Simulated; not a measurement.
## Response to strain in ZrB2

Consider ZrB2 (space group P6/mmm, No. 191; a = 3.1714 Å, c = 3.5418 Å; relaxed with 0.1 eV smearing). Axes: x lies along a and z along c of the hexagonal cell.

Strains are applied to the cell and any free atomic positions relax.

Method: DFT with PBE, PAW potentials and a 420 eV plane-wave cutoff, no SOC.

Candidates:
(a) tensor shear ε_xz = +1.71 %
(b) tensor shear ε_xz = +0.57 %
(c) tensor shear ε_xz = +1.43 %

Notes on the quantities. energy relative to the base: free energy F.

Order them by energy relative to the base, lowest first.

(b) tensor shear ε_xz = +0.57 % (+1.0 meV/atom), (c) tensor shear ε_xz = +1.43 % (+6.6 meV/atom), (a) tensor shear ε_xz = +1.71 % (+9.4 meV/atom)

No phonon test of stability was made. The final runs are not spin-polarised.
